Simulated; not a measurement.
Consider the formation energy of the neutral Ni_i in NiSi2 (Fm-3m). Reaction: 32 NiSi2 (Fm-3m) + Ni (fcc) → cell A.

Cell A: a supercell of 96 sites of NiSi2 (Fm-3m) with Ni off the lattice sites (8 Si at 2.44 Å and 6 Ni at 2.75 Å); spin state with PBE: no moments, k-point mesh 2×2×2.
```yaml
crystal:
  lattice:
    - [10.88787, 0.00000, 0.00000]
    - [0.00000, 10.88787, 0.00000]
    - [0.00000, 0.00000, 10.88787]
  atoms:
    - { symbol: Si, position: [0.12521, 0.37471, 0.37471] }
    - { symbol: Si, position: [0.12543, 0.12457, 0.37475] }
    - { symbol: Si, position: [0.12596, 0.12404, 0.12404] }
    - { symbol: Si, position: [0.12543, 0.37475, 0.12457] }
    - { symbol: Si, position: [0.37457, 0.37475, 0.12457] }
    - { symbol: Si, position: [0.37404, 0.12404, 0.12404] }
    - { symbol: Si, position: [0.37457, 0.12457, 0.37475] }
    - { symbol: Si, position: [0.37479, 0.37471, 0.37471] }
    - { symbol: Ni, position: [0.00037, 0.00000, 0.00000] }
    - { symbol: Ni, position: [0.00245, 0.24755, 0.24755] }
    - { symbol: Ni, position: [0.25000, 0.00000, 0.24963] }
    - { symbol: Ni, position: [0.25000, 0.24963, 0.00000] }
    - { symbol: Si, position: [0.12543, 0.37475, 0.87543] }
    - { symbol: Si, position: [0.12596, 0.12404, 0.87596] }
    - { symbol: Si, position: [0.12543, 0.12457, 0.62525] }
    - { symbol: Si, position: [0.12521, 0.37471, 0.62529] }
    - { symbol: Si, position: [0.37479, 0.37471, 0.62529] }
    - { symbol: Si, position: [0.37457, 0.12457, 0.62525] }
    - { symbol: Si, position: [0.37404, 0.12404, 0.87596] }
    - { symbol: Si, position: [0.37457, 0.37475, 0.87543] }
    - { symbol: Ni, position: [0.00048, 0.00000, 0.50000] }
    - { symbol: Ni, position: [0.00245, 0.24755, 0.75245] }
    - { symbol: Ni, position: [0.25000, 0.00000, 0.75037] }
    - { symbol: Ni, position: [0.25000, 0.24952, 0.50000] }
    - { symbol: Si, position: [0.12543, 0.87543, 0.37475] }
    - { symbol: Si, position: [0.12521, 0.62529, 0.37471] }
    - { symbol: Si, position: [0.12543, 0.62525, 0.12457] }
    - { symbol: Si, position: [0.12596, 0.87596, 0.12404] }
    - { symbol: Si, position: [0.37404, 0.87596, 0.12404] }
    - { symbol: Si, position: [0.37457, 0.62525, 0.12457] }
    - { symbol: Si, position: [0.37479, 0.62529, 0.37471] }
    - { symbol: Si, position: [0.37457, 0.87543, 0.37475] }
    - { symbol: Ni, position: [0.00048, 0.50000, 0.00000] }
    - { symbol: Ni, position: [0.00245, 0.75245, 0.24755] }
    - { symbol: Ni, position: [0.25000, 0.50000, 0.24952] }
    - { symbol: Ni, position: [0.25000, 0.75037, 0.00000] }
    - { symbol: Si, position: [0.12596, 0.87596, 0.87596] }
    - { symbol: Si, position: [0.12543, 0.62525, 0.87543] }
    - { symbol: Si, position: [0.12521, 0.62529, 0.62529] }
    - { symbol: Si, position: [0.12543, 0.87543, 0.62525] }
    - { symbol: Si, position: [0.37457, 0.87543, 0.62525] }
    - { symbol: Si, position: [0.37479, 0.62529, 0.62529] }
    - { symbol: Si, position: [0.37457, 0.62525, 0.87543] }
    - { symbol: Si, position: [0.37404, 0.87596, 0.87596] }
    - { symbol: Ni, position: [0.00218, 0.50000, 0.50000] }
    - { symbol: Ni, position: [0.00245, 0.75245, 0.75245] }
    - { symbol: Ni, position: [0.25000, 0.50000, 0.75048] }
    - { symbol: Ni, position: [0.25000, 0.75048, 0.50000] }
    - { symbol: Si, position: [0.62048, 0.37048, 0.37048] }
    - { symbol: Si, position: [0.62471, 0.12479, 0.37471] }
    - { symbol: Si, position: [0.62475, 0.12457, 0.12457] }
    - { symbol: Si, position: [0.62471, 0.37471, 0.12479] }
    - { symbol: Si, position: [0.87529, 0.37471, 0.12479] }
    - { symbol: Si, position: [0.87525, 0.12457, 0.12457] }
    - { symbol: Si, position: [0.87529, 0.12479, 0.37471] }
    - { symbol: Si, position: [0.87952, 0.37048, 0.37048] }
    - { symbol: Ni, position: [0.49963, 0.00000, 0.00000] }
    - { symbol: Ni, position: [0.49755, 0.24755, 0.24755] }
    - { symbol: Ni, position: [0.75000, 0.00000, 0.24952] }
    - { symbol: Ni, position: [0.75000, 0.24952, 0.00000] }
    - { symbol: Si, position: [0.62471, 0.37471, 0.87521] }
    - { symbol: Si, position: [0.62475, 0.12457, 0.87543] }
    - { symbol: Si, position: [0.62471, 0.12479, 0.62529] }
    - { symbol: Si, position: [0.62048, 0.37048, 0.62952] }
    - { symbol: Si, position: [0.87952, 0.37048, 0.62952] }
    - { symbol: Si, position: [0.87529, 0.12479, 0.62529] }
    - { symbol: Si, position: [0.87525, 0.12457, 0.87543] }
    - { symbol: Si, position: [0.87529, 0.37471, 0.87521] }
    - { symbol: Ni, position: [0.49952, 0.00000, 0.50000] }
    - { symbol: Ni, position: [0.49755, 0.24755, 0.75245] }
    - { symbol: Ni, position: [0.75000, 0.00000, 0.75048] }
    - { symbol: Ni, position: [0.75000, 0.24782, 0.50000] }
    - { symbol: Si, position: [0.62471, 0.87521, 0.37471] }
    - { symbol: Si, position: [0.62048, 0.62952, 0.37048] }
    - { symbol: Si, position: [0.62471, 0.62529, 0.12479] }
    - { symbol: Si, position: [0.62475, 0.87543, 0.12457] }
    - { symbol: Si, position: [0.87525, 0.87543, 0.12457] }
    - { symbol: Si, position: [0.87529, 0.62529, 0.12479] }
    - { symbol: Si, position: [0.87952, 0.62952, 0.37048] }
    - { symbol: Si, position: [0.87529, 0.87521, 0.37471] }
    - { symbol: Ni, position: [0.49952, 0.50000, 0.00000] }
    - { symbol: Ni, position: [0.49755, 0.75245, 0.24755] }
    - { symbol: Ni, position: [0.75000, 0.50000, 0.24782] }
    - { symbol: Ni, position: [0.75000, 0.75048, 0.00000] }
    - { symbol: Si, position: [0.62475, 0.87543, 0.87543] }
    - { symbol: Si, position: [0.62471, 0.62529, 0.87521] }
    - { symbol: Si, position: [0.62048, 0.62952, 0.62952] }
    - { symbol: Si, position: [0.62471, 0.87521, 0.62529] }
    - { symbol: Si, position: [0.87529, 0.87521, 0.62529] }
    - { symbol: Si, position: [0.87952, 0.62952, 0.62952] }
    - { symbol: Si, position: [0.87529, 0.62529, 0.87521] }
    - { symbol: Si, position: [0.87525, 0.87543, 0.87543] }
    - { symbol: Ni, position: [0.49782, 0.50000, 0.50000] }
    - { symbol: Ni, position: [0.49755, 0.75245, 0.75245] }
    - { symbol: Ni, position: [0.75000, 0.50000, 0.75218] }
    - { symbol: Ni, position: [0.75000, 0.75218, 0.50000] }
    - { symbol: Ni, position: [0.75000, 0.50000, 0.50000] }
```

Reference: NiSi2 (Fm-3m), 96 atoms in the cell, the relaxed perfect crystal repeated, atoms not moved again; spin state with PBE: no moments, k-point mesh 2×2×2 on the run's own vectors.

Reference: Ni (fcc, Fm-3m), 1 atom in the cell; spin state with PBE: net moment 0.6 μB a cell, k-point mesh 30×30×30 on the run's own vectors. Conventional cell: a = b = c = 3.5208 Å, α = β = γ = 90.00°.

All numbers come from an electronic-structure code, plane waves with PAW, the program's default PAW set, cutoff 420 eV. The structures are at rest with PBE, within the held lattices. Neutral cells; Fermi-Dirac smearing of at most 0.10 eV in the solids, energies taken to zero width. Larger cells are relaxed from a start prepared with the learned potential CHGNet till forces fall under 0.03 eV/Å, which some starts already meet. A dispersion term (D3(BJ), or D4 for r2SCAN) was computed beside these levels and is taken off wherever the name lacks it. Space groups of crystals are read within 0.01 Å. Nuclei at rest; no vibrational terms. The structures are the rest points that the relaxations reached, not proven lowest. Spin states are those reached from the starting moments, not proven ground states. Values are for these cell sizes. Mesh and cell size may move defect energies by 0.1 eV or more. The value holds for the reservoirs listed; other chemical potentials shift it. Cell A has symmetry Pm-3m within 0.02 Å and got no random move, so less symmetric positions, which may lie lower, weren't tried.

Q: What is the computed value (PBE)?

A: 0.74 eV, for 32 NiSi2 (Fm-3m) + Ni (fcc) → cell A.
